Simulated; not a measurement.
**F on the 1x1 (0001) surface of hexagonal WC (cut with top plane W), one in a 2x2 cell, started at the site 'bridge W-W (span 2.9 Å)'**

Host crystal: hexagonal WC, a metal or without a clear band gap (PBE).

All values below come from r2SCAN, at the PBE geometry (plane waves to 500 eV, PAW).

Model: 29-atom slab, 8.4 Å thick at the start under the adsorbate (thin: gaps and levels are the slab's own), 6x6x1 mesh, Fermi-Dirac 0.1 eV, dipole correction, single point; on the structure that PBE left under its start's symmetry; no spin, no spin-orbit, no U, no dispersion correction. At the end it is bonded to 3 W. In PBE it is, or lies within 0.03 eV of, the lowest of the starts that converged; the order may differ at this level.

```
Property                                                                                                                                         Result
--------------------------------------------------------------------------------------  ---------------------------------------------------------------
adsorption energy against ½ F2(g) at the same level                                                                                         -407 kJ/mol
work function of the top face                                                                                                                   4.49 eV
change of the work function                                                                                                                    -0.58 eV
change of the step from the bottom to the top vacuum level, against the clean slab                                                             -0.55 eV
height of the binding atom over the mean of the host atoms within 0.3 Å of the top one                                                          1.408 Å
nearest host atoms of the binding atom                                                                            W at 2.23 Å, W at 2.23 Å, W at 2.23 Å
note                                                                                    in the relaxation the adsorbate left its starting site by 0.8 Å
cost                                                                                                                        very roughly 7 core-minutes
```

A negative adsorption energy means that the adsorbate is more stable on the surface than in its reference.
